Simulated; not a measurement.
The (115) surface of silicon (in the relaxation 1 Si–Si bonds formed), 2 pairs of surface atoms bonded, C on one of 6 atoms under the surface, no caps (bottom of the slab: built like the top, H on every dangling bond, free)

All values below come from PBE (plane waves to 420 eV, PAW).

Model: 54-atom slab, 14.1 Å thick at the start with caps and adatoms, 4x3x1 mesh, Fermi-Dirac 0.025 eV, dipole correction, 8 atoms held, the rest relaxed; no symmetry held; no spin, no spin-orbit, no U. In PBE it lies 0.54 eV a 1x1 cell over the lowest computed structure of the same composition (2 pairs of surface atoms bonded, C on one of 6 surface atoms, no caps).

The gap of the slab on its k-mesh comes out as 0.38 eV, the highest filled level below the top vacuum level is 4.85 eV and the energy released by relaxation is 4.59 eV. The cost is very roughly 40 core-minutes.
